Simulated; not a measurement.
**Convergence series on BaIrO3 (C2/c, 30 atoms in the cell)**

Space group C2/c (No. 15); a = 5.8192 Å, b = 10.0216 Å, c = 14.6241 Å, α = γ = 90.00°, β = 91.89°

```
atom  site  symmetry       x       y       z
----  ----  --------  ------  ------  ------
Ba      4e         2  0.0000  0.0039  0.7500
Ba      8f         1  0.0099  0.3333  0.0955
Ir      4a        -1  0.0000  0.0000  0.0000
Ir      8f         1  0.0107  0.6648  0.1533
O       8f         1  0.1998  0.0898  0.4068
O       8f         1  0.0513  0.1509  0.5924
O       8f         1  0.2830  0.0965  0.0529
O       4e         2  0.0000  0.5147  0.2500
O       8f         1  0.2786  0.2346  0.2416
```
(The calculation used a cell of 30 atoms; values per cell refer to that cell.)

Level of theory: PBEsol, default PAW files made with PBE (plane waves).

The starting cell comes from a database of computed structures (which also holds hypothetical and non-ambient phases and stackings), without a prior relaxation at this level. Spin polarisation is off. In the base run, with a pressure of about -9 GPa the cell is away from its equilibrium volume at this level. The program's pressure includes its estimate of the finite-basis (Pulay) stress. Without a gap this mesh is coarse (it stands for a supercell whose shortest vector is 17 Å).

Held fixed: kpoints.mp_grid.grid = 3 3 2; hamiltonian.xc = pbesol; hamiltonian.pseudopotentials = {kind: paw} (the program's default PAW files); scf.occupations.method = cold; scf.occupations.width = 0.0073 Ry.

ΔF is the free energy per atom less that of the last row (61.7 Ry).

The first pressure column holds the program's estimate of the finite-basis (Pulay) stress, which hides part of the cutoff error; the other is without it.

```tsv
basis.ecutwfc	ΔF (meV/atom)	pressure (GPa)	largest force (eV/Å)	pressure at a fixed set of plane waves (GPa)	plane waves	iterations
12.5 Ry	12639.8	17.62	3.595	-410.80	2147	11
15.4 Ry	4364.3	-11.66	1.233	-197.24	2915	11
18.4 Ry	1425.4	-12.31	1.024	-88.16	3851	10
21.7 Ry	379.7	-9.47	0.707	-35.55	4899	10
24.6 Ry	106.7	-8.81	0.602	-17.91	5935	9
27.9 Ry	…	-8.86	0.590	-11.10	7153	10
30.9 Ry	…	-8.86	0.587	-9.42	8365	10
35.6 Ry	0.99	-8.85	0.586	-8.89	10341	10
40.1 Ry	0.68	-8.85	0.586	-8.87	12267	10
46.3 Ry	0.35	-8.85	0.586	-8.86	15279	10
54 Ry	0.20	-8.85	0.586	-8.86	19243	10
61.7 Ry	0.00	-8.85	0.586	-8.87	23563	10
```

What belongs in the gaps?


- 27.9 Ry, ΔF (meV/atom): 21.6
- 30.9 Ry, ΔF (meV/atom): 5.0

Keys are those of the program.
